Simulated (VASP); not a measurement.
# ZnS: band gap against strain

ZnS (zinc blende, F-43m, 19.492 Å³/atom and stress up to 0.27 GPa in the relaxed cell, cube axes along x, y and z) under an engineering shear γ in the xy plane. r2SCAN in VASP (plane waves, PAW), 480 eV, 10×10×10 Γ-centred mesh, Gaussian smearing 0.05 eV; ions are relaxed, or left where forces stay under 0.02 eV/Å, within the symmetry of each cell. Gaps are the smallest on the run's k-mesh, which can miss an edge that lies off it, without spin-orbit coupling; in all rows the valence edge lies at Γ and the conduction edge at Γ.

Here s stands for strain and Eg for gap.

```
strain (%)  gap (eV)
----------  --------
0.00           2.731
0.50           2.716
1.00           2.701
1.50           2.685
3.00               ?
```

Question: Using a straight line, estimate the missing Eg at s = 3.00 from the other rows, showing the fit.

Answer: Means: s 0.75000, Eg 2.7083. About the means, the sum of products is -0.038250 and the sum of squares of s is 1.2500; the slope is their ratio. Least squares gives Eg = 2.7312 - 0.03060·s. Residuals (row less fit): -0.0002, 0.0001, 0.0004, -0.0003; standard error 0.0004 (degrees of freedom: 2). Over these rows the gap moves by -3.06 ± 0.03 eV per unit strain. At the withheld row, Eg = 2.7312 - 0.03060 × 3.0 = 2.6394 eV. The calculation gives 2.631 eV, 0.0084 eV below the prediction (8.4 % of the range of Eg in the table). The row lies outside the fitted rows, so this is an extrapolation. The scatter of the fitted rows lies at the last printed digit.

A polynomial of degree 2 through the 6 other runs of the series gives 2.631 there, so most of the miss is curvature that the fit leaves out. Rows are the converged runs of the series near zero and its far end, less any whose ions stayed unrelaxed beside relaxed ones; series whose fitted rows scatter by over a few per cent of the range, as at a crossing or softening among them, aren't shown in this form. Most that stay on the fit to the last digits aren't either.
